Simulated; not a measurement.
O on monolayer 1H MoS2, one in a 3x3 cell, energies for each (79.0 Å²). Energies are against ½ O2(g), without zero-point or thermal terms; each row is named by its start.

Computed with PBE (plane waves to 420 eV, PAW).

Slab: 28 atoms; k 2x2x1, smearing 0.01 eV, dipole-corrected; 1 atoms held, the rest relaxed; each run with such symmetry as its start has (the hollow run kept a mirror plane that holds O midway between two S, so its end may be a saddle and not a stable site); spin-polarised, no spin-orbit, no U, no dispersion correction.

A negative adsorption energy means that the adsorbate is more stable on the surface than in its reference. Heights count from the host atoms within 0.3 Å of the top one.

```csv
starting site,E_ads (eV),height (Å),nearest host atom (Å),bonded to,change of the vacuum step (eV),lateral drift (Å),moment (μB)
top S,-0.48,1.40,S 1.49,S,0.49,0.0,0.0
over Mo at depth 1.6 Å,0.90,0.47,S 1.58,Mo + S,0.03,0.8,0.0
hollow S-S-S,2.04,1.16,S 1.80,2 S,0.21,0.7,0.0
bridge S-S (span 3.2 Å),-0.48,1.40,S 1.49,S,0.49,1.6,0.0
```
